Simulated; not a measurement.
Structures of equal composition on the (100) surface of rock-salt TiC: B on all C sites of the second plane; B on all C sites of the top plane. The slabs share one bottom face, and each structure is named by its start. These are constructed structures in small cells; real faces may alloy, dewet or reconstruct in larger ones, and not all known structures of the face are among them. Slabs of about 13 Å with all that they carry, Fermi-Dirac smearing of 0.1 eV. Bottom of the slabs: a bare face, its two planes held. Relaxed from the named starts with such symmetry as they have, on meshes of like density; energies extrapolated to zero smearing; no spin-orbit coupling, no U. Spin-polarised runs, if any, are marked in brackets, and their order is one that fits the cell; the others ran without spin.

Host crystal: rock-salt TiC, a metal or without a clear band gap (PBE).

Method: PBE (plane waves to 420 eV, PAW).

Q: Rank these by energy per 1x1 cell (lowest first), as PBE gives it.

A: B on all C sites of the top plane (0.000 eV), B on all C sites of the second plane (0.138 eV)
